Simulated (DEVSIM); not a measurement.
Device: TiN/AlN/SiO2/p-Si capacitor, at 300 K.

| layer (left to right) | material | thickness (nm) | Na (cm⁻³) |
|---|---|---|---|
| 1 | AlN | 2.50 | - |
| 2 | SiO2 | 0.790 | - |
| 3 | Si | 490 | 1.4e18 |

Metal gate on the left, work function 4.7 eV. Fixed charge at the semiconductor interface -8e10 cm⁻² (in units of +e); interface traps 3.6e11 cm⁻² eV⁻¹, uniform in energy, neutral level at 0.3 of the gap above the valence band.

The device is made up for the run: typed textbook-type constants, with dimensions and the other settings drawn at random. Values at 300 K.

| parameter | AlN | SiO2 | Si |
|---|---|---|---|
| gap (eV) | 6.1 | 9 | 1.124 |
| affinity (eV) | 1.9 | 0.9 | 4.05 |
| permittivity | 8.5 | 3.9 | 11.7 |
| Nc (cm⁻³) | - | - | 2.86e19 |
| Nv (cm⁻³) | - | - | 3.1e19 |

Model (solved in DEVSIM): 1D Poisson equation in equilibrium, Boltzmann statistics, complete ionisation; no quantum confinement or tunnelling. Metal contacts follow the ideal Schottky-Mott rule: no Fermi-level pinning, no interface dipoles.

**Question.** Tabulate band edges, carrier densities and field at 0.4 V on the gate.

**Answer.** Energies count from the Fermi level of the right contact; mesh points crowd at the junctions.

```
x (μm)     Ec (eV)  Ev (eV)  n (cm⁻³)  p (cm⁻³)  field (V/cm)
---------  -------  -------  --------  --------  ------------
0.000        2.400   -3.700     < 1e2     < 1e2        670000
0.0007285    2.449   -3.651     < 1e2     < 1e2        670000
0.001458     2.497   -3.603     < 1e2     < 1e2        670000
0.002194     2.546   -3.554     < 1e2     < 1e2        670000
0.002892     3.625   -5.375     < 1e2     < 1e2       1500000
0.003290     0.532   -0.592    3.2e10     3.6e9        870000
0.004264     0.576   -0.548     6.0e9    1.9e10        440000
0.006933     0.685   -0.439     8.8e7    1.3e12        380000
0.01095      0.820   -0.304    480000    2.4e14        290000
0.01832      0.978   -0.146      1100    1.1e17        140000
0.03186      1.042   -0.082     < 1e2    1.3e18          5800
0.06894      1.044   -0.080     < 1e2    1.4e18           ≈ 0
0.1248       1.044   -0.080     < 1e2    1.4e18           ≈ 0
0.2272       1.044   -0.080     < 1e2    1.4e18           ≈ 0
0.3733       1.044   -0.080     < 1e2    1.4e18           ≈ 0
0.4284       1.044   -0.080     < 1e2    1.4e18           ≈ 0
0.4585       1.044   -0.080     < 1e2    1.4e18           ≈ 0
0.4748       1.044   -0.080     < 1e2    1.4e18           ≈ 0
0.4857       1.044   -0.080     < 1e2    1.4e18           ≈ 0
0.4897       1.044   -0.080     < 1e2    1.4e18           ≈ 0
0.4919       1.044   -0.080     < 1e2    1.4e18           ≈ 0
0.4933       1.044   -0.080     < 1e2    1.4e18           ≈ 0
```
